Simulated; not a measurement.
Consider a (001) superlattice of 4 unit cells of SrZrO3 and 4 of KTaO3 (both in the cubic perovskite type), in-plane lattice that of SrZrO3; the cell holds Sr4O24Zr4K4Ta4 (SrZrO3 held in this type, which need not be the stable form; untilted, as the cell's symmetry holds it, where a distortion can lie lower; ending in P4mm with a mean c/a of 0.98, so no longer cubic). The two interfaces are unlike (ZrO2/KO and TaO2/SrO) and polar, since KO and TaO2 planes carry formal charges while SrO and ZrO2 planes carry none. Slopes are taken along the normal that leads from SrZrO3 through the ZrO2/KO interface into KTaO3. Offsets are the edge of KTaO3 less that of SrZrO3, given as one value for both interfaces, with band edges from bulk cells without polar displacements; a valence offset near zero is thus not settled in sign.

Methods: PBE (plane waves to 420 eV, PAW); HSE06 (plane waves to 420 eV, PAW). Geometries and values that name no level are of the first. Spin–orbit coupling is left out; the runs are not spin-polarised. Its k-point mesh 9×9×1, Fermi–Dirac width 0.05 eV. HSE06 ran on meshes of its own (5×5×5); its edges and gaps are taken over the mesh and over extra points off it, mostly where PBE has its edges.

Task: Predict its period and band alignment.

Result: 
```
Item                                                                                      Value
------------------------------------------------------------------------  ---------------------
period                                                                                  32.79 Å
in-plane lattice vector                                                                 4.172 Å
strain of bulk KTaO3 held on this lattice, in plane and along the normal  +3.66 %, then -1.21 %
slope of the mean potential energy in SrZrO3                                     +0.6 MV/cm × e
slope of the mean potential energy in KTaO3                                      -1.4 MV/cm × e
valence offset, KTaO3 less SrZrO3 (PBE)                                                +0.08 eV
valence offset, KTaO3 less SrZrO3 (HSE06 edges on the PBE line-up)                     +0.03 eV
conduction offset, KTaO3 less SrZrO3 (HSE06 edges on the PBE line-up)                  -1.61 eV
```
